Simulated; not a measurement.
Cell and atoms of molten Ti₂₂O₄₀: The frame is taken from the liquid, at a set temperature of 2600 K (mean kinetic temperature of the stretch 2676 K), run with the CHGNet potential and a short-range wall. O atoms were pushed apart under 1.9 Å during the dynamics, to hinder bonds among them. The volume is set by the preparation, not predicted. It is a model cell: composition and starting density were chosen by hand, and all elements were melted together. Formal charges leave 8 electrons over. Levels lie close to the Fermi energy in this frame, and no moments were tried. The stretch lasted under a few ps.

```
CELL_PARAMETERS angstrom
      9.12922     0.00000     0.00000
      0.00000     9.12922     0.00000
      0.00000     0.00000     9.12922
ATOMIC_POSITIONS crystal
  Ti 0.33317 0.60474 0.63552
  Ti 0.05018 0.73553 0.80954
  Ti 0.59196 0.20378 0.23864
  Ti 0.75411 0.06393 0.44325
  Ti 0.40229 0.22433 0.55468
  Ti 0.90390 0.93755 0.10394
  Ti 0.19509 0.09830 0.75096
  Ti 0.72625 0.71386 0.41738
  Ti 0.86912 0.96158 0.69458
  Ti 0.23675 0.67359 0.05812
  Ti 0.55028 0.45572 0.02134
  Ti 0.68059 0.62628 0.85037
  Ti 0.78888 0.41690 0.58399
  Ti 0.10913 0.35735 0.43603
  Ti 0.09500 0.79139 0.45915
  Ti 0.43090 0.50866 0.33069
  Ti 0.94005 0.60779 0.11077
  Ti 0.41486 0.91789 0.48046
  Ti 0.05976 0.30297 0.05241
  Ti 0.75203 0.18754 0.90680
  Ti 0.31756 0.03606 0.05257
  Ti 0.54788 0.97350 0.85891
  O  0.47707 0.72226 0.37377
  O  0.71863 0.23780 0.53121
  O  0.51841 0.06399 0.09605
  O  0.42168 0.43291 0.56043
  O  0.95739 0.46846 0.48951
  O  0.09808 0.70418 0.18649
  O  0.67136 0.86201 0.55544
  O  0.83813 0.74521 0.73394
  O  0.91855 0.96708 0.51158
  O  0.17729 0.26186 0.61862
  O  0.10107 0.48718 0.98266
  O  0.38889 0.55244 0.11947
  O  0.76414 0.08823 0.25442
  O  0.21291 0.21206 0.92583
  O  0.75329 0.76589 0.23108
  O  0.21500 0.95598 0.42587
  O  0.08151 0.02064 0.11415
  O  0.95739 0.13817 0.81166
  O  0.73508 0.54203 0.02774
  O  0.22830 0.49558 0.38006
  O  0.49557 0.54090 0.85178
  O  0.13171 0.64481 0.59332
  O  0.74310 0.98150 0.97660
  O  0.50773 0.06692 0.40232
  O  0.73133 0.40502 0.76318
  O  0.58412 0.78823 0.83225
  O  0.93523 0.79016 0.98632
  O  0.87434 0.32971 0.98264
  O  0.41688 0.05856 0.68622
  O  0.55156 0.25461 0.95108
  O  0.38226 0.84946 0.00389
  O  0.41296 0.77445 0.61577
  O  0.01245 0.37287 0.23639
  O  0.68492 0.55811 0.51615
  O  0.68369 0.06519 0.74818
  O  0.10254 0.92228 0.73282
  O  0.91253 0.72611 0.45595
  O  0.25319 0.66912 0.85704
  O  0.59503 0.39034 0.23353
  O  0.41293 0.27152 0.34140
```

Computed with PBE, scalar-relativistic without spin-orbit coupling (plane waves to 420 eV, PAW). Sampling: the zone centre alone; Fermi-Dirac width 0.1 eV; no spin polarisation. One k-point is coarse where levels lie close to the Fermi energy, as here: forces can move by some tenths of an eV/Å on a denser mesh.

Q: What static pressure (without the ions' kinetic part) does the frame have on this sampling and cutoff?

A: 6.01 GPa

Q: Predict the force on each atom.

A: 
```csv
atom,Fx,Fy,Fz
Ti1,-0.72,-0.19,3.05
Ti2,0.24,-1.19,-0.83
Ti3,-3.45,-3.56,-0.70
Ti4,-2.14,-2.72,2.56
Ti5,0.02,2.00,-1.77
Ti6,-2.58,0.08,1.50
Ti7,-0.61,2.33,1.47
Ti8,-2.57,4.29,-0.58
Ti9,-1.04,-0.93,4.35
Ti10,4.02,-0.25,-3.28
Ti11,-1.28,-2.55,0.12
Ti12,2.83,-0.40,-3.20
Ti13,0.43,-1.32,0.29
Ti14,-1.51,0.59,-1.04
Ti15,-0.94,-0.28,-0.09
Ti16,0.06,0.52,0.63
Ti17,-1.16,-1.14,-1.16
Ti18,-0.25,-2.90,-0.62
Ti19,-1.14,0.46,-1.28
Ti20,1.59,1.31,-1.17
Ti21,0.28,-0.93,0.13
Ti22,-1.87,-0.49,1.72
O23,-0.77,-1.40,-1.15
O24,-0.22,-0.50,-1.65
O25,-2.40,-0.13,1.23
O26,0.62,0.08,0.77
O27,1.31,-1.87,0.72
O28,-0.86,1.20,3.93
O29,0.17,2.15,-2.46
O30,1.86,-0.41,0.81
O31,2.39,2.29,-2.31
O32,1.28,-0.90,-1.57
O33,-0.41,1.13,1.18
O34,0.00,-0.81,1.32
O35,1.60,0.44,-1.43
O36,0.87,-1.37,0.96
O37,1.90,0.29,-2.02
O38,1.39,-0.53,0.31
O39,0.84,1.00,-0.06
O40,-1.17,-1.52,-1.28
O41,-0.25,1.54,0.71
O42,1.35,1.28,-0.54
O43,-0.01,-0.23,-0.83
O44,1.18,0.81,1.42
O45,1.01,1.57,0.87
O46,2.78,0.43,0.23
O47,0.46,0.84,1.54
O48,-0.48,1.39,0.13
O49,0.88,-1.57,-1.19
O50,0.22,-1.66,1.49
O51,-1.25,-0.10,-0.34
O52,1.87,1.95,0.08
O53,-2.72,1.26,1.53
O54,-0.74,-0.78,1.90
O55,0.85,-1.18,0.32
O56,-2.60,-1.94,0.33
O57,1.24,1.37,-1.94
O58,-0.58,-1.81,0.09
O59,2.50,-0.28,-0.84
O60,-1.68,0.00,-2.10
O61,1.55,4.11,-0.68
O62,-2.19,1.14,0.40
```
(forces in eV/Å)
